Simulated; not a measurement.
Most stable of the computed structures of the (100) surface of germanium against the chemical potentials. Δμ(H) counts from half an H2 molecule at 0 K. Candidates: 1 pair of surface atoms bonded, no caps; unpaired: 0 pairs of surface atoms bonded, H on every dangling bond (like top atoms buckled by 1.1 Å); 1 pair of surface atoms bonded, H on 1 of 2 dangling bonds, none on a paired Ge at depth 0.0 Å [spin, 0.3 μB a cell]; 1 pair of surface atoms bonded, H on every dangling bond; unpaired: 0 pairs of surface atoms bonded, no caps (1 Ge–Ge bonds formed; like top atoms buckled by 0.8 Å). Reservoirs: Ge: germanium. These are constructed structures in small cells; real faces may alloy, dewet or reconstruct in larger ones, and not all known structures of the face are among them. Slabs of about 17 Å with all that they carry, Fermi-Dirac smearing of 0.025 eV. Bottom of the slabs: built like the top, H on every dangling bond, free. Relaxed from the named starts with such symmetry as they have, on meshes of like density; energies extrapolated to zero smearing; no spin-orbit coupling, no U. Spin-polarised runs, if any, are marked in brackets, and their order is one that fits the cell; the others ran without spin.

Calculation: PBE (plane waves to 420 eV, PAW).

```csv
Δμ(H) (eV),lowest structure
-2.0,"1 pair of surface atoms bonded, no caps"
-1.5,"1 pair of surface atoms bonded, no caps"
-1.0,?
-0.5,?
0.0,?
```

Task: Complete the blanks.

Result: 
- -1.0, lowest structure: 1 pair of surface atoms bonded, no caps
- -0.5, lowest structure: 1 pair of surface atoms bonded, H on every dangling bond
- 0.0, lowest structure: 1 pair of surface atoms bonded, H on every dangling bond
